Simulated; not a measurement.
Rock-salt LaSe was calculated with PBE-D3(BJ) (plane waves, PAW).

Numerical settings: plane-wave cutoff 500 eV, scalar-relativistic PAW data made under PBE.

Computed at the level's own relaxed cell.

Task: Estimate the equilibrium volume per atom and lattice constant a that the calculation returns.

Result: 
* **equilibrium volume per atom**: 27.46 Å³/atom
* **lattice constant a**: 6.034 Å

Spin–orbit coupling is not included.

Static lattice: no zero-point or thermal effects.

The program is a first-principles code.
